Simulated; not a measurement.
# Molecules adsorbed on Si(100)-2x1:H

Model: Si(100) 2x1 dimer surface, one row of 4 dimers, 5 layers, bottom layer H-capped and fixed, every top atom capped by H; cell 7.7 x 15.3 Å; about 5 Å thick over the host's atoms, 24 atoms held; the lower dihydride is canted and the layers over it are shifted sideways by a few tenths of an Å, alike in all states. Computed with PBE-D3(BJ) (plane waves to 420 eV, PAW). Energies are static, against the free molecule and the relaxed surface, one molecule a surface cell, each from one prepared geometry; negative means bound. Cells are small and meshes coarse, so shifts of a tenth of an eV are possible. Spin was allowed only where an open shell was expected (on metallic slabs mostly not); no spin-orbit coupling or Hubbard U.

```csv
molecule,D3 part (eV),adsorption energy (eV)
DMZ,-0.44,-0.39
SiCl4,-0.44,-0.37
TaCl5,-0.83,-0.84
TMA,-0.52,-0.56
HCl,-0.15,-0.18
TiCl4,-0.61,-0.45
Br2,-0.33,?
```

Question: Fit the adsorption energy against its dispersion part for the complete rows, predict the missing entry, and say how much of the binding the dispersion term explains on this surface.

Answer: Means: D3 part -0.498, adsorption energy -0.465 eV; sum of products of deviations 0.2339, sum of squared deviations of the D3 part 0.2511; slope 0.93, intercept 0.00 eV, scatter 0.07 eV (root mean square). Prediction: 0.93 x (-0.33) + (0.00) = -0.31 eV; computed: -0.47 eV, a miss of 0.16 eV. The line accounts for 89 % of the variance of the fitted rows.

Here TMA is trimethylaluminium monomer, Al(CH3)3; DMZ is dimethylzinc; TaCl5 is the monomer.
